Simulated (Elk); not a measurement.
# Worked example: self-consistent single point of SrGe2Ir2 (I4/mmm, 5 atoms in the cell) in Elk

Method: PBEsol, all-electron FP-LAPW, Elk's shipped species files, APW+lo basis with extra local orbitals run with Elk 10.2.4.

The input file:

```
tasks
  0

xctype
  22

tforce
  .true.

rgkmax
  7.5

gmaxvr
  18.0

lmaxapw
  10

lmaxo
  8

nxlo
  2

lorbcnd
  .true.

lradstp
  2

nrmtscf
  2.0

rmtscf
  0.84

lmaxi
  4

stype
  0

swidth
  0.00499791

maxscl
  100

scale
  11.65001361

avec
   -0.3409832433    0.3409832433    0.8760484322
    0.3409832433   -0.3409832433    0.8760484322
    0.3409832433    0.3409832433   -0.8760484322

atoms
  3
  'Sr.in'
  1
  0.0000000000  0.0000000000  0.0000000000    0.0 0.0 0.0
  'Ge.in'
  2
  0.3687100000  0.3687100000  0.0000000000    0.0 0.0 0.0
  0.6312900000  0.6312900000  0.0000000000    0.0 0.0 0.0
  'Ir.in'
  2
  0.2500000000  0.7500000000  0.5000000000    0.0 0.0 0.0
  0.7500000000  0.2500000000  0.5000000000    0.0 0.0 0.0

ngridk
  7 7 7
```

Output, abridged:

```
│ Elk code version 10.2.4 │

All units are atomic (Hartree, Bohr, etc.)

│ Ground-state run starting from atomic densities │

Lattice vectors :
  -3.972459425       3.972459425       10.20597616
   3.972459425      -3.972459425       10.20597616
   3.972459425       3.972459425      -10.20597616

Unit cell volume      :    644.2189280
Brillouin zone volume :   0.3850402443

Muffin-tin inner radius fraction :   0.1000000000E-01

Nuclei treated as point charges

Species :    1 (Sr)
 parameters loaded from : Sr.in
 name : strontium
 nuclear charge    :   -38.00000000
 electronic charge :    38.00000000
 atomic mass :    159721.4890
 muffin-tin radius :    2.184000000
 number of radial points in muffin-tin :   1199
 atomic positions (lattice), magnetic fields (Cartesian) :
   1 :   0.00000000  0.00000000  0.00000000    0.00000000  0.00000000  0.00000000

Species :    2 (Ge)
 parameters loaded from : Ge.in
 name : germanium
 nuclear charge    :   -32.00000000
 electronic charge :    32.00000000
 atomic mass :    132414.6195
 muffin-tin radius :    2.016000000
 number of radial points in muffin-tin :    999
 atomic positions (lattice), magnetic fields (Cartesian) :
   1 :   0.36871000  0.36871000  0.00000000    0.00000000  0.00000000  0.00000000
   2 :  -0.36871000 -0.36871000  0.00000000    0.00000000  0.00000000  0.00000000

Species :    3 (Ir)
 parameters loaded from : Ir.in
 name : iridium
 nuclear charge    :   -77.00000000
 electronic charge :    77.00000000
 atomic mass :    350390.1559
 muffin-tin radius :    2.352000000
 number of radial points in muffin-tin :   1399
 atomic positions (lattice), magnetic fields (Cartesian) :
   1 :   0.25000000 -0.25000000  0.50000000    0.00000000  0.00000000  0.00000000
   2 :  -0.25000000  0.25000000  0.50000000    0.00000000  0.00000000  0.00000000

Total number of atoms per unit cell :    5

Spin treatment :
 spin-unpolarised

   [... lines left out ...]
Maximum |G| for potential and density :    18.00000000
 potential will be trimmed for |G| > 2 gkmax
Constant for pseudocharge density :   11
Radial integration step length :    2

G-vector grid sizes :     70    70    70
Number of G-vectors :    63447

Maximum angular momentum used for
 APW functions                      :   10
 outer part of muffin-tin           :    8
 inner part of muffin-tin           :    4

Total nuclear charge    :   -256.0000000
Total core charge       :    160.0000000
Total valence charge    :    96.00000000
Total excess charge     :    0.000000000
Total electronic charge :    256.0000000

Effective Wigner radius, rₛ :   0.8437911553

Number of empty states         :   20
Total number of valence states :   68
Total number of core states    :  160

Conduction state local-orbitals added automatically
Total number of local-orbitals :  589

Exchange-correlation functional :     22     0     0
 PBEsol, Phys. Rev. Lett. 100, 136406 (2008)
 gradient requirement :    1
 generalised gradient approximation (GGA)

Smearing type :    0
 Gaussian
Smearing width :   0.4997910000E-02
Effective electronic temperature (K) :    1578.215154

Mixing type :    3
 Broyden mixing, J. Phys. A: Math. Gen. 17, L317 (1984)

Kohn-Sham potential initialised from atomic data
│ Self-consistent loop started │
│ Loop number : 1 │
 total energy                :     -43102.5016040
│ Loop number : 2 │
 total energy                :     -43102.2547260
RMS change in Kohn-Sham potential (target) :   0.8039081013E-01 (  0.1000000000E-05)
Absolute change in total energy (target)   :   0.2468779376     (  0.1000000000E-03)
│ Loop number : 3 │
 total energy                :     -43102.4906752
RMS change in Kohn-Sham potential (target) :   0.7897578754E-01 (  0.1000000000E-05)
Absolute change in total energy (target)   :   0.1742297169     (  0.1000000000E-03)
│ Loop number : 4 │
 total energy                :     -43101.3184029
RMS change in Kohn-Sham potential (target) :   0.7591009770E-01 (  0.1000000000E-05)
Absolute change in total energy (target)   :    1.128714916     (  0.1000000000E-03)
│ Loop number : 5 │
 total energy                :     -43089.5998804
RMS change in Kohn-Sham potential (target) :   0.4379397784E-01 (  0.1000000000E-05)
Absolute change in total energy (target)   :    12.00070125     (  0.1000000000E-03)
   [... lines left out ...]
Absolute change in total energy (target)   :   0.5327637649E-02 (  0.1000000000E-03)
│ Loop number : 14 │
 total energy                :     -43079.4534060
RMS change in Kohn-Sham potential (target) :   0.5756303158E-05 (  0.1000000000E-05)
Absolute change in total energy (target)   :   0.8396846970E-03 (  0.1000000000E-03)
│ Loop number : 15 │
 total energy                :     -43079.4547221
RMS change in Kohn-Sham potential (target) :   0.5473754713E-06 (  0.1000000000E-05)
Absolute change in total energy (target)   :   0.1526035529E-02 (  0.1000000000E-03)
│ Loop number : 16 │
 total energy                :     -43079.4548436
RMS change in Kohn-Sham potential (target) :   0.2556178660E-06 (  0.1000000000E-05)
Absolute change in total energy (target)   :   0.5029787644E-03 (  0.1000000000E-03)
│ Loop number : 17 │
 total energy                :     -43079.4547849
RMS change in Kohn-Sham potential (target) :   0.6952219506E-07 (  0.1000000000E-05)
Absolute change in total energy (target)   :   0.6707473221E-04 (  0.1000000000E-03)
Convergence targets achieved

│ Loop number : 18 │

Energies :
 Fermi                       :     0.375978832120
 sum of eigenvalues          :     -26185.1171239
 electron kinetic            :      48249.4669433
 core electron kinetic       :      46354.5459720
 Coulomb                     :     -90380.7469632
 Coulomb potential           :     -73186.9966133
 nuclear-nuclear             :     -3180.21461929
 electron-nuclear            :     -101214.068074
 Hartree                     :      14013.5357305
 Madelung                    :     -53787.2486565
 xc potential                :     -1247.58745385
 exchange                    :     -931.864022971
 correlation                 :     -16.3107300197
 total energy                :     -43079.4547729

Density of states at Fermi energy :    44.11066087
 (states/Hartree/unit cell)

Estimated indirect band gap :   0.8328258417E-03
 from k-point     18 to k-point     14
Estimated direct band gap   :   0.1682179784E-01
 at k-point     24

Charges :
 core                        :    160.0000000
 valence                     :    96.00000000
 interstitial                :    11.62267806
 muffin-tins (core leakage)
  species :    1 (Sr)
   atom    1                 :    35.25298500     (  0.3621373906E-03)
  species :    2 (Ge)
   atom    1                 :    29.62614511     (  0.2965449157E-02)
   atom    2                 :    29.62614511     (  0.2965449157E-02)
  species :    3 (Ir)
   atom    1                 :    74.93602336     (  0.2348366970E-02)
   atom    2                 :    74.93602336     (  0.2348366970E-02)
 total in muffin-tins        :    244.3773219
 total calculated charge     :    255.9887822
 total charge                :    256.0000000
 error                       :   0.1121784474E-01

│ Self-consistent loop stopped │

Forces :
 species :    1 (Sr)
  atom :    1
   Hellmann-Feynman          :     0.00000000    0.00000000   -0.00000000
   IBS                       :     0.00000000    0.00000000    0.00000000
   total force               :     0.00000000    0.00000000    0.00000000
   total magnitude           :     0.00000000
 species :    2 (Ge)
  atom :    1
   Hellmann-Feynman          :    -0.00000000    0.00000000   -0.18338774
   IBS                       :     0.00000000    0.00000000    0.18723006
   total force               :     0.00000000    0.00000000    0.00384232
   total magnitude           :     0.00384232
  atom :    2
   Hellmann-Feynman          :     0.00000000    0.00000000    0.18338774
   IBS                       :    -0.00000000    0.00000000   -0.18723006
   total force               :     0.00000000    0.00000000   -0.00384232
   total magnitude           :     0.00384232
 species :    3 (Ir)
  atom :    1
   Hellmann-Feynman          :    -0.00000000    0.00000000    0.00000000
   IBS                       :     0.00000000   -0.00000000   -0.00000000
   total force               :     0.00000000    0.00000000    0.00000000
   total magnitude           :     0.00000000
  atom :    2
   Hellmann-Feynman          :     0.00000000   -0.00000000   -0.00000000
   IBS                       :     0.00000000    0.00000000    0.00000000
   total force               :     0.00000000    0.00000000    0.00000000
   total magnitude           :     0.00000000
```

The run converged in 18 iterations. The count includes the last loop, which Elk runs after its targets are met.

The starting cell comes from a database of computed structures (which also holds hypothetical and non-ambient phases and stackings), without a prior relaxation at this level. Spin-orbit coupling is off. Spin polarisation is off. Values depend on the basis (sphere radii, cutoffs, local orbitals), which need not be converged. The forces on Ge are small remainders of two large terms that nearly cancel, and their accuracy wasn't checked at these settings, so they may be well off. The log's line on a gap gives a spacing of levels on this mesh, which the program prints for metals too.

Cost on one core of a shared machine: roughly 4 min.
